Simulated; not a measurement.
H on the 1x1 (111) surface of fcc Al, one in a 2x2 cell, energies for each (28.3 Å²). Energies are against ½ H2(g), without zero-point or thermal terms; each row is named by its start. The slab has four Al layers, the lower two held fixed, and a 6x6x1 k-mesh.

Level of theory: PBE (plane waves to 420 eV, PAW).

**Question.** Which site binds most strongly in this slab?
A. hollow Al-Al-Al over Al at depth 4.6 Å
B. top Al
C. hollow Al-Al-Al over Al at depth 2.3 Å

**Answer.** B, top Al. Adsorption energies: top Al 0.21 eV; hollow Al-Al-Al over Al at depth 4.6 Å 0.24 eV; hollow Al-Al-Al over Al at depth 2.3 Å 0.39 eV. The first two are so close that a thicker slab or denser k-mesh could swap them.
